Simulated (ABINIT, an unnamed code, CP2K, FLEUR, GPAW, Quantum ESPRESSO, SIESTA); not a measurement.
# Y2CN2O2 (P-3m1, 7 atoms in the cell) computed with different codes at matched settings

Self-consistent single point.

```
CELL_PARAMETERS angstrom
      3.66940     0.00000     0.00000
     -1.83470     3.17779     0.00000
      0.00000     0.00000     8.10351
ATOMIC_POSITIONS crystal
  Y  0.33333 0.66667 0.67752
  Y  0.66667 0.33333 0.32248
  C  0.00000 0.00000 0.00000
  N  0.00000 0.00000 0.15015
  N  0.00000 0.00000 0.84985
  O  0.33333 0.66667 0.39666
  O  0.66667 0.33333 0.60334
```

All programs got the same cell, k-point mesh and kind of occupations (some realise fixed ones as a very narrow smearing) (in the unnamed code's words: kpoints.mp_grid.grid = 7 7 3; scf.occupations.method = fixed); potentials, basis and cutoffs are each program's usual ones.

```
code                                                                                                                                      model  pressure (GPa)  largest force (eV/Å)  gap on the mesh (eV)  k-points           cutoff
----------------  -----------------------------------------------------------------------------------------------------------------------------  --------------  --------------------  --------------------  --------  ---------------
SIESTA            GGA PBEsol, numerical atomic orbitals DZP, PseudoDojo PBEsol standard norm-conserving potentials (rewritten from UPF to PSML)            5.17                 3.307                 4.015        74      grid 350 Ry
GPAW                                                                                      PBEsol, GPAW PAW datasets PBEsol (made by gpaw-setup)               –                 1.422                 3.943        20           900 eV
ABINIT                                                           PBEsol, norm-conserving pseudopotentials (PseudoDojo nc-sr-04 PBEsol standard)            3.05                 1.479                 3.942        20          1143 eV
CP2K                                                                 PBEsol, GPW, DZVP-MOLOPT-SR-GTH basis, GTH-PBE potentials (GTH_POTENTIALS)            4.47                 1.959                 3.892        74      grid 500 Ry
unnamed                                                                                                         PBEsol, PAW files made with PBE            2.65                 1.318                 3.934        20           420 eV
Quantum ESPRESSO                                                          PBEsol, PseudoDojo standard norm-conserving (PBESOL) pseudopotentials            3.06                 1.479                 3.942        20            85 Ry
FLEUR                                                                           PBEsol, all-electron FLAPW (FLEUR), scalar-relativistic valence               –                 1.675                 3.876        20  Kmax 4.7 1/bohr
```

Size of the force on each atom (eV/Å): Sizes of forces hide their directions.

| code | Y1 | Y2 | C3 | N4 | N5 | O6 | O7 |
|---|---|---|---|---|---|---|---|
| SIESTA | 0.279 | 0.279 | 0.000 | 3.307 | 3.307 | 0.151 | 0.151 |
| GPAW | 0.002 | 0.002 | 0.000 | 1.422 | 1.422 | 0.035 | 0.035 |
| ABINIT | 0.022 | 0.022 | 0.000 | 1.479 | 1.479 | 0.035 | 0.035 |
| CP2K | 0.147 | 0.147 | 0.000 | 1.959 | 1.959 | 0.087 | 0.087 |
| unnamed code | 0.054 | 0.054 | 0.000 | 1.318 | 1.318 | 0.029 | 0.029 |
| Quantum ESPRESSO | 0.022 | 0.022 | 0.000 | 1.479 | 1.479 | 0.035 | 0.035 |
| FLEUR | 0.084 | 0.084 | 0.000 | 1.675 | 1.675 | 0.055 | 0.055 |

A dash marks a value that a program does not give, or that is left out as unsure.

Gaps are read on the mesh.

The spread over the programs that give each value: pressure within 2.52 GPa; largest force within 1.989 eV/Å; gap on the mesh within 0.139 eV.

The starting cell comes from a database of computed structures (which also holds hypothetical and non-ambient phases and stackings), without a prior relaxation at this level. Its lattice was rescaled by a random factor within 2.5 % of one. On the unnamed code's run: In the base run, forces exceed 1 eV/Å.

Task: Why do the programs differ, and what cannot be compared?

Result: Differences of this kind can come from the potentials, where these differ, and from what each basis and cutoff leave unconverged. The zero of total energies and Fermi levels follows the potentials and each program's conventions, so they are not compared here. SIESTA and CP2K use small atom-centred bases, whose incompleteness enters pressures, forces and empty levels differently from a plane-wave cutoff. FLEUR treats all electrons, but the usual bases taken here (sphere radii, linearisation, local orbitals, empty states) were not tested for convergence, so the values are no reference for the others. The unnamed code's pressure is given at a fixed set of plane waves, as the other plane-wave codes print theirs; with its correction for the finite basis it is 2.96 GPa (the shift of 0.31 GPa shows how far the cutoff is from converged). The pressure of GPAW is left out: its cutoff lies under the one at which its stress was checked. The programs reduce the same mesh by symmetry to different extents, which changes the work and not the result. In the pressure, SIESTA (by 2.12) and CP2K (by 1.42) lie more than 1 GPa from the median of the plane-wave programs. In the force vectors, SIESTA (by 1.857), CP2K (by 0.509), the unnamed code (by 0.132) and FLEUR (by 0.224) lie more than 0.08 eV/Å from the median of the plane-wave programs.

The unnamed code is a program for electronic structure.

Keys are those of the unnamed code.
